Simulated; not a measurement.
Related cells compared by their density of states at the Fermi level.

Cell A: Al2Cu (Fm-3m), 3 atoms in the cell; this is a structure built by hand that this text hasn't matched to a measured one; spin state with r2SCAN: run without spin, k-point mesh 16×16×16 on the run's own vectors.
```
CELL_PARAMETERS angstrom
      4.05605     0.00000     0.00000
      0.00000     4.05605     0.00000
     -2.02803    -2.02803     2.86780
ATOMIC_POSITIONS crystal
  Cu 0.00000 0.00000 0.00000
  Al 0.25000 0.75000 0.50000
  Al 0.75000 0.25000 0.50000
```

Cell B: Al2Cu (I4/mcm), 6 atoms in the cell; spin state with r2SCAN: run without spin, k-point mesh 12×12×12 on the run's own vectors.
```
CELL_PARAMETERS angstrom
      0.00000     0.00000     4.79487
     -3.00227     3.00227     2.39744
     -3.00227    -3.00227     2.39744
ATOMIC_POSITIONS crystal
  Al 0.15910 0.18180 0.50000
  Al 0.84090 0.81820 0.50000
  Al 0.34090 0.50000 0.81820
  Al 0.65910 0.50000 0.18180
  Cu 0.75000 0.00000 0.00000
  Cu 0.25000 0.00000 0.00000
```

Plane-wave PAW calculations with the program, its PAW set soft_1, cutoff 500 eV. The structures are at rest with r2SCAN. Neutral cells; Fermi-Dirac smearing of at most 0.10 eV in the solids, energies taken to zero width. Cells are local rest points, mostly with their start's symmetry. A dispersion term ran beside these levels; it doesn't touch the electrons. Both spins, broadened by a Gaussian of 0.2 eV on the run's mesh.

**Question.** What does r2SCAN give for the density of states at the Fermi level of each cell (states/eV per atom)?

**Answer.** 
```
system  r2SCAN
------  ------
A         0.26
B         0.32
```

With r2SCAN the value of B exceeds that of A by 0.06 states/eV per atom.
